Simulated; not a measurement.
## AuI (P4₂/ncm, No. 138)

All values below come from PBE-D3(BJ) (plane waves, PAW).

Settings: plane-wave cutoff 500 eV, 8×8×4 k mesh (along the axes of the cell as run), Fermi–Dirac smearing 0.05 eV, scalar-relativistic PAW data made under PBE.

Cell (relaxed at this level):

```cif
data_Au4I4
_chemical_formula_sum 'Au4 I4'
_space_group_name_H-M_alt 'P42/ncm :1'
_space_group_IT_number 138
_space_group_name_Hall 'P 4n 2ab -1n'
_cell_length_a 4.26725
_cell_length_b 4.26725
_cell_length_c 13.79953
_cell_angle_alpha 90.000
_cell_angle_beta 90.000
_cell_angle_gamma 90.000
loop_
_space_group_symop_operation_xyz
  'x, y, z'
  '-y+1/2, x+1/2, z+1/2'
  '-x, -y, z'
  'y+1/2, -x+1/2, z+1/2'
  'x+1/2, -y+1/2, -z'
  '-y, -x, -z+1/2'
  '-x+1/2, y+1/2, -z'
  'y, x, -z+1/2'
  '-x+1/2, -y+1/2, -z+1/2'
  'y, -x, -z'
  'x+1/2, y+1/2, -z+1/2'
  '-y, x, -z'
  '-x, y, z+1/2'
  'y+1/2, x+1/2, z'
  'x, -y, z+1/2'
  '-y+1/2, -x+1/2, z'
loop_
_atom_site_label
_atom_site_type_symbol
_atom_site_symmetry_multiplicity
_atom_site_Wyckoff_symbol
_atom_site_fract_x
_atom_site_fract_y
_atom_site_fract_z
_atom_site_occupancy
Au1 Au 4 c 0.25000 0.25000 0.25000 1
I1 I 4 e 0.00000 0.50000 0.09301 1
```

```yaml
equilibrium_volume_per_atom: 31.41 Å³/atom
lattice_constant_a: 4.267 Å
c axis length: 13.800 Å
```

Spin–orbit coupling is not included; it can shift volumes and moduli of such heavy elements.

The result took about 5 core-minutes (a rough figure).

The program is an electronic-structure code.
